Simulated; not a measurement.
Step 2 of the relaxation of Ti vacancy in TiSi2 (Fddd), charge 0: positions (Å) and forces (eV/Å). Computed with PBE, PAW (plane waves to 420 eV). 4×5×4 shifted k-points, no spin polarisation. The relaxation began from host sites. No random moves were made, so the site's symmetry is held.

```
47
Lattice="9.6101 0.0000 0.0000 0.0000 8.2645 0.0000 0.0000 0.0000 8.5665" Properties=species:S:1:pos:R:3:forces:R:3 pbc="T T T"
Ti     0.0000     4.1323     0.0000    0.0000    0.0000    0.0000
Ti     1.2076     2.0971     6.4445    0.0401   -0.0563   -0.0506
Ti     1.2076     6.1674     2.1221    0.0401    0.0563    0.0506
Ti     2.3673     0.0000     0.0000    0.2627    0.0000    0.0000
Ti     2.4045     4.1323     4.2833   -0.0550    0.0000    0.0000
Ti     3.5690     2.0362     2.1577    0.1312    0.1196   -0.0734
Ti     3.5690     6.2283     6.4088    0.1312   -0.1196    0.0734
Si     0.0000     1.3267     0.0000    0.0000   -0.0603    0.0000
Si     0.0000     2.7941     4.2833    0.0000    0.0954    0.0000
Si     0.0000     5.4704     4.2833    0.0000   -0.0954    0.0000
Si     0.0000     6.9378     0.0000    0.0000    0.0603    0.0000
Si     1.1348     0.6802     2.1919   -0.1859   -0.1191    0.0884
Si     1.1962     3.3934     2.1508    0.0032   -0.0215   -0.0004
Si     1.1962     4.8711     6.4157    0.0032    0.0215    0.0004
Si     1.1348     7.5843     6.3746   -0.1859    0.1191   -0.0884
Si     2.3926     1.3438     4.2994    0.0085    0.0425    0.0412
Si     2.4003     2.7733     0.0108    0.0132   -0.0370    0.0701
Si     2.4003     5.4912    -0.0108    0.0132    0.0370   -0.0701
Si     2.3926     6.9207     4.2671    0.0085   -0.0425   -0.0412
Si     3.5941     0.7139     6.4303   -0.0285    0.0338    0.0162
Si     3.6055     3.4084     6.4197    0.0192    0.0359   -0.0336
Si     3.6055     4.8561     2.1468    0.0192   -0.0359    0.0336
Si     3.5941     7.5506     2.1362   -0.0285   -0.0338   -0.0162
Ti     4.8051     0.0000     4.2833    0.0000    0.0000    0.0000
Ti     4.8051     4.1323     0.0000    0.0000    0.0000    0.0000
Ti     6.0411     2.0362     6.4088   -0.1312    0.1196    0.0734
Ti     6.0411     6.2283     2.1577   -0.1312   -0.1196   -0.0734
Ti     7.2428     0.0000     0.0000   -0.2627    0.0000    0.0000
Ti     7.2057     4.1323     4.2833    0.0550    0.0000    0.0000
Ti     8.4025     2.0971     2.1221   -0.0401   -0.0563    0.0506
Ti     8.4025     6.1674     6.4445   -0.0401    0.0563   -0.0506
Si     4.8051     1.3364     0.0000    0.0000    0.0284    0.0000
Si     4.8051     2.7761     4.2833    0.0000    0.0289    0.0000
Si     4.8051     5.4884     4.2833    0.0000   -0.0289    0.0000
Si     4.8051     6.9281     0.0000    0.0000   -0.0284    0.0000
Si     6.0160     0.7139     2.1362    0.0285    0.0338   -0.0162
Si     6.0046     3.4084     2.1468   -0.0192    0.0359    0.0336
Si     6.0046     4.8561     6.4197   -0.0192   -0.0359   -0.0336
Si     6.0160     7.5506     6.4303    0.0285   -0.0338    0.0162
Si     7.2175     1.3438     4.2671   -0.0085    0.0425   -0.0412
Si     7.2098     2.7733    -0.0108   -0.0132   -0.0370   -0.0701
Si     7.2098     5.4912     0.0108   -0.0132    0.0370    0.0701
Si     7.2175     6.9207     4.2994   -0.0085   -0.0425    0.0412
Si     8.4754     0.6802     6.3746    0.1859   -0.1191   -0.0884
Si     8.4139     3.3934     6.4157   -0.0032   -0.0215    0.0004
Si     8.4139     4.8711     2.1508   -0.0032    0.0215   -0.0004
Si     8.4754     7.5843     2.1919    0.1859    0.1191    0.0884
```

The cell's energy here lies 0.036 eV above the relaxed end, reached after 5 steps.
